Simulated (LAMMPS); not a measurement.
Dislocations in SiC (zinc blende), in cylinders with a held elastic rim.

Computed with classical force field (static), pair style vashishta, file SiC.vashishta, run in LAMMPS.

```tsv
dislocation	core energy (cutoff radius of one Burgers vector)	K	critical stress
1/2<110> 60° mixed, start split 0, period 3.1 Å, shaken	1.12 eV/Å	168 GPa	between 10000 and 11200 MPa
1/2<110> 60° mixed, start split 4, period 3.1 Å	0.89 eV/Å	168 GPa	between 10000 and 11200 MPa
1/2<110> screw, start split 0, period 3.1 Å, shaken	0.81 eV/Å	131 GPa	between 5680 and 6360 MPa
1/2<110> screw, start split 4, period 3.1 Å	0.99 eV/Å	132 GPa	above the loading ceiling of 17.6 GPa
```

Caution: a held rim pushes back on a moving core: stresses under about 20 MPa are upper bounds.

Caution: the species at the cores follow from the construction and aren't recorded.

Caution: a line period of one Burgers vector keeps the cores from the reconstructions that double the period.
